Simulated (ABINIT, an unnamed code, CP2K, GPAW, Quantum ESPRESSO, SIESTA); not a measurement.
## Code comparison for SrAlSi (P-6m2, 3 atoms in the cell)

Self-consistent single point, at a second geometry (lattice scaled by 0.98). First geometry:

```
SrAlSi
1.0
    4.24978     0.00000     0.00000
   -2.12489     3.68042     0.00000
    0.00000     0.00000     4.77950
Sr Al Si
1 1 1
Direct
  0.00000   0.00000   0.00000
  0.66667   0.33333   0.50000
  0.33333   0.66667   0.50000
```

Shared settings, as the unnamed code writes them: kpoints.mp_grid.grid = 6 6 5; scf.occupations.method = gaussian; scf.occupations.width = 0.0073 Ry. Potentials and cutoffs stand in the table.

```json
[
 {"code": "GPAW", "model": "PBEsol, GPAW PAW datasets PBEsol (made by gpaw-setup)", "ΔF from the first geometry (meV/atom)": "6.3", "pressure (GPa)": "2.65", "cutoff": "600 eV"},
 {"code": "CP2K", "model": "PBEsol, GPW, DZVP-MOLOPT-SR-GTH basis, GTH-PBE potentials (GTH_POTENTIALS)", "ΔF from the first geometry (meV/atom)": "11.8", "pressure (GPa)": "3.31", "cutoff": "grid 500 Ry"},
 {"code": "unnamed code", "model": "PBEsol, PAW files made with PBE", "ΔF from the first geometry (meV/atom)": "3.7", "pressure (GPa)": "2.34", "cutoff": "default"},
 {"code": "ABINIT", "model": "PBEsol, norm-conserving pseudopotentials (PseudoDojo nc-sr-04 PBEsol standard)", "ΔF from the first geometry (meV/atom)": "3.3", "pressure (GPa)": "2.28", "cutoff": "34 Ha"},
 {"code": "Quantum ESPRESSO", "model": "PBEsol, PseudoDojo standard norm-conserving (PBESOL) pseudopotentials", "ΔF from the first geometry (meV/atom)": "3.3", "pressure (GPa)": "2.29", "cutoff": "70 Ry"},
 {"code": "SIESTA", "model": "GGA PBEsol, numerical atomic orbitals DZP, PseudoDojo PBEsol standard norm-conserving potentials (rewritten from UPF to PSML)", "ΔF from the first geometry (meV/atom)": "48.9", "pressure (GPa)": "7.66", "cutoff": "grid 400 Ry"}
]
```

The spread over the programs that give each value: ΔF from the first geometry within 45.6 meV/atom; pressure within 5.38 GPa.

CP2K and SIESTA use small atom-centred bases, whose incompleteness enters pressures, forces and empty levels differently from a plane-wave cutoff. The unnamed code's pressure is given at a fixed set of plane waves, as the other plane-wave codes print theirs. In the pressure, SIESTA (by 5.34) lies more than 1 GPa from the median of the plane-wave programs.

The starting cell comes from a database of computed structures (which also holds hypothetical and non-ambient phases and stackings), without a prior relaxation at this level. For this run, on top of that: lattice scaled by 0.98.

Left out of this page: Elk and FLEUR (not drawn, or without a comparable value).

Keys are those of the unnamed code.
